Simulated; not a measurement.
Structure of molten Si₃₀N₄₀Li (periodic cell): The frame is taken from the liquid, at a set temperature of 3300 K (mean kinetic temperature of the stretch 3569 K), run with the CHGNet potential and a short-range wall. N atoms were pushed apart under 1.9 Å during the dynamics, to hinder bonds among them. The volume is set by the preparation, not predicted. It is a model cell: composition and starting density were chosen by hand, and all elements were melted together. Formal charges leave 1 electron over. Levels lie close to the Fermi energy in this frame, and no moments were tried. The stretch lasted under a few ps.

```
CELL_PARAMETERS angstrom
      9.26236     0.00000     0.00000
      0.00000     9.26236     0.00000
      0.00000     0.00000     9.26236
ATOMIC_POSITIONS crystal
  Si 0.26237 0.54379 0.43649
  Si 0.28163 0.08092 0.07004
  Si 0.07734 0.36067 0.50261
  Si 0.21738 0.69813 0.62549
  Si 0.89597 0.71824 0.90039
  Si 0.05641 0.97681 0.66936
  Si 0.35307 0.05583 0.64571
  Si 0.03445 0.22336 0.83733
  Si 0.82072 0.31931 0.45505
  Si 0.13784 0.92850 0.90249
  Si 0.08207 0.70907 0.11793
  Si 0.68349 0.43784 0.59754
  Si 0.31506 0.55531 0.09597
  Si 0.64008 0.67029 0.12079
  Si 0.79827 0.16848 0.72345
  Si 0.01180 0.06364 0.23821
  Si 0.75169 0.68360 0.70442
  Si 0.11917 0.35708 0.16133
  Si 0.92103 0.62087 0.41385
  Si 0.53617 0.30273 0.09125
  Si 0.48018 0.71169 0.51153
  Si 0.59978 0.47849 0.34291
  Si 0.79653 0.86848 0.23247
  Si 0.70813 0.10866 0.17982
  Si 0.46848 0.56538 0.84787
  Si 0.43175 0.83212 0.04895
  Si 0.74940 0.40728 0.94206
  Si 0.42257 0.21118 0.36445
  Si 0.87484 0.92661 0.49648
  Si 0.60238 0.96885 0.73185
  N  0.51117 0.13085 0.73150
  N  0.28620 0.74416 0.10774
  N  0.94041 0.74909 0.57789
  N  0.70886 0.84726 0.86351
  N  0.99390 0.04959 0.83173
  N  0.77352 0.01619 0.63870
  N  0.52177 0.52132 0.49152
  N  0.41967 0.17889 0.15130
  N  0.10896 0.56324 0.53877
  N  0.54434 0.92876 0.53443
  N  0.67586 0.53412 0.80244
  N  0.09851 0.52375 0.10627
  N  0.57584 0.71171 0.93020
  N  0.61364 0.77481 0.66585
  N  0.59623 0.28769 0.32216
  N  0.79719 0.59905 0.04686
  N  0.78728 0.52435 0.49283
  N  0.87201 0.15632 0.31660
  N  0.25052 0.27877 0.60922
  N  0.50435 0.54929 0.20466
  N  0.69106 0.25512 0.05109
  N  0.10738 0.18444 0.04144
  N  0.44116 0.43315 0.98831
  N  0.20438 0.06681 0.24861
  N  0.03264 0.00711 0.48548
  N  0.70984 0.28034 0.59358
  N  0.23325 0.34679 0.30687
  N  0.45365 0.03524 0.49577
  N  0.62779 0.82320 0.20085
  N  0.86310 0.30832 0.84544
  N  0.97227 0.25726 0.62601
  N  0.23942 0.89879 0.65876
  N  0.96591 0.72835 0.25644
  N  0.23742 0.24203 0.77055
  N  0.96177 0.40332 0.38375
  N  0.30898 0.72171 0.42418
  N  0.86339 0.97534 0.12721
  N  0.36363 0.96060 0.93628
  N  0.08352 0.78583 0.98047
  N  0.35773 0.65536 0.71396
  Li 0.56802 0.01995 0.98702
```

These are PBE, scalar-relativistic without spin-orbit coupling (plane waves to 420 eV, PAW) values and carry that method's errors. Sampling: the zone centre alone; Fermi-Dirac width 0.1 eV; no spin polarisation, though the count of electrons is odd. One k-point is coarse where levels lie close to the Fermi energy, as here: forces can move by some tenths of an eV/Å on a denser mesh.

Question: What static pressure (without the ions' kinetic part) does the frame have on this sampling and cutoff?

Answer: 8.09 GPa

Question: Give the forces on the atoms.

Answer: 
```json
[
 {"atom": "Si1", "Fx": "1.92", "Fy": "-2.51", "Fz": "-3.12"},
 {"atom": "Si2", "Fx": "-1.65", "Fy": "1.61", "Fz": "2.45"},
 {"atom": "Si3", "Fx": "4.39", "Fy": "-3.38", "Fz": "6.21"},
 {"atom": "Si4", "Fx": "-2.00", "Fy": "3.38", "Fz": "-1.82"},
 {"atom": "Si5", "Fx": "-1.83", "Fy": "0.26", "Fz": "2.11"},
 {"atom": "Si6", "Fx": "1.04", "Fy": "0.20", "Fz": "-5.10"},
 {"atom": "Si7", "Fx": "-0.39", "Fy": "3.61", "Fz": "2.00"},
 {"atom": "Si8", "Fx": "3.68", "Fy": "3.97", "Fz": "-0.30"},
 {"atom": "Si9", "Fx": "3.43", "Fy": "-6.42", "Fz": "-3.85"},
 {"atom": "Si10", "Fx": "2.27", "Fy": "3.66", "Fz": "-0.43"},
 {"atom": "Si11", "Fx": "1.76", "Fy": "-6.04", "Fz": "11.02"},
 {"atom": "Si12", "Fx": "-8.31", "Fy": "9.78", "Fz": "6.81"},
 {"atom": "Si13", "Fx": "1.76", "Fy": "-0.51", "Fz": "1.70"},
 {"atom": "Si14", "Fx": "-0.52", "Fy": "-4.79", "Fz": "-2.99"},
 {"atom": "Si15", "Fx": "1.68", "Fy": "4.42", "Fz": "-2.51"},
 {"atom": "Si16", "Fx": "1.19", "Fy": "0.33", "Fz": "-0.08"},
 {"atom": "Si17", "Fx": "4.60", "Fy": "0.53", "Fz": "0.68"},
 {"atom": "Si18", "Fx": "-1.01", "Fy": "-3.34", "Fz": "0.59"},
 {"atom": "Si19", "Fx": "4.34", "Fy": "0.52", "Fz": "0.99"},
 {"atom": "Si20", "Fx": "-6.48", "Fy": "2.77", "Fz": "2.73"},
 {"atom": "Si21", "Fx": "1.69", "Fy": "2.13", "Fz": "3.02"},
 {"atom": "Si22", "Fx": "-0.02", "Fy": "-1.33", "Fz": "-4.16"},
 {"atom": "Si23", "Fx": "0.80", "Fy": "-4.93", "Fz": "7.27"},
 {"atom": "Si24", "Fx": "4.19", "Fy": "1.36", "Fz": "2.73"},
 {"atom": "Si25", "Fx": "1.52", "Fy": "1.65", "Fz": "-1.42"},
 {"atom": "Si26", "Fx": "0.56", "Fy": "-1.90", "Fz": "-1.03"},
 {"atom": "Si27", "Fx": "1.16", "Fy": "2.48", "Fz": "1.14"},
 {"atom": "Si28", "Fx": "-1.40", "Fy": "-1.97", "Fz": "-1.97"},
 {"atom": "Si29", "Fx": "-3.02", "Fy": "-1.67", "Fz": "-0.82"},
 {"atom": "Si30", "Fx": "2.67", "Fy": "-3.09", "Fz": "-4.39"},
 {"atom": "N31", "Fx": "0.21", "Fy": "-1.94", "Fz": "2.31"},
 {"atom": "N32", "Fx": "0.23", "Fy": "-3.45", "Fz": "1.67"},
 {"atom": "N33", "Fx": "-3.09", "Fy": "0.93", "Fz": "-0.46"},
 {"atom": "N34", "Fx": "1.09", "Fy": "-0.44", "Fz": "2.95"},
 {"atom": "N35", "Fx": "0.76", "Fy": "-5.07", "Fz": "-0.98"},
 {"atom": "N36", "Fx": "-0.42", "Fy": "-2.42", "Fz": "0.38"},
 {"atom": "N37", "Fx": "-1.72", "Fy": "0.74", "Fz": "4.23"},
 {"atom": "N38", "Fx": "0.21", "Fy": "-0.43", "Fz": "-0.01"},
 {"atom": "N39", "Fx": "0.25", "Fy": "-1.65", "Fz": "-0.19"},
 {"atom": "N40", "Fx": "-2.68", "Fy": "1.71", "Fz": "-3.64"},
 {"atom": "N41", "Fx": "-1.83", "Fy": "-4.87", "Fz": "-3.58"},
 {"atom": "N42", "Fx": "3.01", "Fy": "0.68", "Fz": "-1.77"},
 {"atom": "N43", "Fx": "-4.53", "Fy": "2.49", "Fz": "4.37"},
 {"atom": "N44", "Fx": "-4.10", "Fy": "-2.26", "Fz": "-3.01"},
 {"atom": "N45", "Fx": "0.15", "Fy": "2.02", "Fz": "0.11"},
 {"atom": "N46", "Fx": "1.50", "Fy": "-1.91", "Fz": "-1.00"},
 {"atom": "N47", "Fx": "-0.49", "Fy": "2.40", "Fz": "-1.37"},
 {"atom": "N48", "Fx": "-3.70", "Fy": "1.84", "Fz": "0.38"},
 {"atom": "N49", "Fx": "0.00", "Fy": "-1.23", "Fz": "1.11"},
 {"atom": "N50", "Fx": "0.85", "Fy": "1.09", "Fz": "-0.72"},
 {"atom": "N51", "Fx": "3.96", "Fy": "0.50", "Fz": "-2.78"},
 {"atom": "N52", "Fx": "-0.42", "Fy": "3.70", "Fz": "-0.72"},
 {"atom": "N53", "Fx": "-1.92", "Fy": "1.50", "Fz": "-3.09"},
 {"atom": "N54", "Fx": "-1.48", "Fy": "-1.73", "Fz": "-0.59"},
 {"atom": "N55", "Fx": "0.97", "Fy": "0.28", "Fz": "1.61"},
 {"atom": "N56", "Fx": "-0.64", "Fy": "-7.13", "Fz": "0.74"},
 {"atom": "N57", "Fx": "2.47", "Fy": "1.67", "Fz": "3.18"},
 {"atom": "N58", "Fx": "-1.44", "Fy": "1.35", "Fz": "-3.72"},
 {"atom": "N59", "Fx": "-2.28", "Fy": "1.27", "Fz": "0.77"},
 {"atom": "N60", "Fx": "0.89", "Fy": "-1.24", "Fz": "0.59"},
 {"atom": "N61", "Fx": "0.47", "Fy": "-0.15", "Fz": "-0.83"},
 {"atom": "N62", "Fx": "-2.71", "Fy": "1.39", "Fz": "2.05"},
 {"atom": "N63", "Fx": "-1.90", "Fy": "0.21", "Fz": "2.02"},
 {"atom": "N64", "Fx": "-1.49", "Fy": "-0.21", "Fz": "-3.20"},
 {"atom": "N65", "Fx": "-0.29", "Fy": "3.34", "Fz": "-6.35"},
 {"atom": "N66", "Fx": "0.50", "Fy": "-0.50", "Fz": "1.95"},
 {"atom": "N67", "Fx": "4.15", "Fy": "5.09", "Fz": "-4.37"},
 {"atom": "N68", "Fx": "-1.30", "Fy": "1.34", "Fz": "2.10"},
 {"atom": "N69", "Fx": "-5.44", "Fy": "2.52", "Fz": "-10.52"},
 {"atom": "N70", "Fx": "3.50", "Fy": "-3.50", "Fz": "3.40"},
 {"atom": "Li71", "Fx": "0.69", "Fy": "1.28", "Fz": "-0.47"}
]
```
(forces in eV/Å)
